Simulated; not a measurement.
# Na2S: strain along the normal

Na2S (antifluorite, Fm-3m, 23.611 Å³/atom at rest) under an equal strain ε in the (111) plane with the normal axis free, as in a coherent film. PBE in a plane-wave DFT program (PAW, default set), 420 eV, 9×9×9 Γ-centred mesh, Fermi-Dirac smearing 0.05 eV; ions are relaxed within the symmetry of each cell.

Here s stands for strain and y for normal strain.

| strain (%) | normal strain (%) |
|---|---|
| -1.25 | 0.81 |
| -0.83 | 0.53 |
| -0.42 | 0.27 |
| 0.00 | 0.00 |
| 0.42 | -0.26 |
| 0.83 | -0.51 |
| 1.25 | -0.79 |
| 2.50 | ? |

The 7 complete rows are fitted with a straight line, y against s. Means: s 0, y 0.007. About the means, the sum of products is -3.0858 and the sum of squares of s is 4.8556; the slope is their ratio. Least squares gives y = 0.007 - 0.6355·s. Residuals (row less fit): 0.009, -0.004, -0.004, -0.007, 0.000, 0.010, -0.003; standard error 0.007 (degrees of freedom: 5). The slope, -0.64, is the elastic response of the normal axis.

Question: Estimate the missing y (s = 2.50); what did the run itself give?

Answer: y = 0.007 - 0.6355 × 2.50 = -1.582%. The calculation gives -1.54%, 0.042% above the prediction (1.8 % of the range of y in the table). The row lies outside the fitted rows, so this is an extrapolation. From the scatter of the fitted rows alone, a prediction at this place has a standard error of 0.012%, so the miss is 3.5 times that.

The slope changes along the series, so a straight line fitted near zero misses its far end. Rows are the converged runs of the series near zero and its far end; series whose fitted rows scatter by over a few per cent of the range, as at a crossing or softening among them, aren't shown in this form. Most that stay on the fit to the last digits aren't either.
